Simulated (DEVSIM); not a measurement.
System: abrupt InP n-p junction, at 300 K.

```csv
layer (left to right),material,thickness (μm),Nd (cm⁻³),Na (cm⁻³),τn (s),τp (s)
1,InP,0.340,4.8e15,-,3.9e-8,3.9e-8
2,InP,20.0,-,3.3e16,3.9e-8,3.9e-8
```

Left contact: ohmic. Right contact: ohmic. Voltage is applied to the left contact. Recombination: SRH at mid-gap. Mobility is μmin + (μ − μmin)/(1 + (N/Nref)^α).

This is a model device: material constants are rounded textbook-type values typed into the input, and sizes, dopings and lifetimes were drawn at random. Values at 300 K.

| parameter | InP |
|---|---|
| gap (eV) | 1.344 |
| affinity (eV) | 4.38 |
| permittivity | 12.5 |
| Nc (cm⁻³) | 5.7e17 |
| Nv (cm⁻³) | 1.1e19 |
| μn (cm²/Vs) | 5200 |
| μp (cm²/Vs) | 170 |
| μn,min | 400 |
| μp,min | 10 |
| Nref,n | 3e17 |
| Nref,p | 4.9e17 |
| αn | 0.47 |
| αp | 0.62 |

Simulated with DEVSIM: 1D drift-diffusion, Boltzmann statistics, complete ionisation; no tunnelling, impact ionisation, image-force lowering or self-heating.

The doping Na of layer 2 was swept, all else fixed.

| doping Na of layer 2 (cm^-3) | largest field in the device at zero bias (V/cm) | potential step across the device at zero bias (V) | dark forward voltage at 100 A/cm² (V) | dark forward voltage at 1 A/cm² (V) |
|---|---|---|---|---|
| 9.9e14 | 15000 | 0.980 | 1.353 | 0.886 |
| 3.3e15 | 23000 | 1.011 | 1.298 | 0.894 |
| 9.9e15 | 31000 | 1.039 | 1.263 | 0.893 |
| 3.3e16 | 38000 | 1.070 | 1.198 | 0.886 |
| 9.9e16 | 42000 | 1.099 | 1.117 | 0.881 |
| 3.3e17 | 48000 | 1.130 | 1.061 | 0.878 |
| 9.9e17 | 64000 | 1.158 | 1.040 | 0.877 |

From the first row to the last the largest field in the device at zero bias goes from 15000 to 64000. From the first row to the last the potential step across the device at zero bias goes from 0.980 to 1.158.
